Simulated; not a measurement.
1T (CdI2-type) MgBr2

These are PBE-D3(BJ) (plane waves, PAW) values and carry that method's errors.

Settings: plane-wave cutoff 500 eV, scalar-relativistic PAW data made under PBE.

Cell (relaxed at this level):

```
MgBr2
1.0
   -1.90975    -3.30778     0.00000
   -3.81949     0.00000     0.00000
    0.00000     0.00000    -6.28021
Mg Br
1 2
Direct
  0.00000   0.00000   0.00000
  0.33333   0.33333   0.75937
  0.66667   0.66667   0.24063
```

For 1T (CdI2-type) MgBr2, the volume per atom comes out as 26.45 Å³/atom and the lattice parameter a comes out as 3.819 Å. The c axis length is 6.280 Å.

The computed numbers hold no vibrational or temperature effects.

Cost on a shared machine: around 60 core-seconds (rough).
